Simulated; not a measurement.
We consider BeSO₄ (I-4, No. 82), described by PBE-D4 (PAW).

Numerical settings: plane-wave cutoff 500 eV, 12×12×12 k mesh, gaussian smearing 0.02 eV, scalar-relativistic PAW data made under PBE.

Computed at the level's own relaxed cell.

Q: Predict the volume per atom, lattice parameter a, c axis length and band gap.

A: 
- volume per atom = 11.58 Å³/atom
- lattice parameter a = 4.469 Å
- c axis length = 6.954 Å
- band gap = 7.03 eV (on the SCF k mesh)

Computed values are for the static lattice.

It cost roughly 2.7 core-minutes of CPU time.
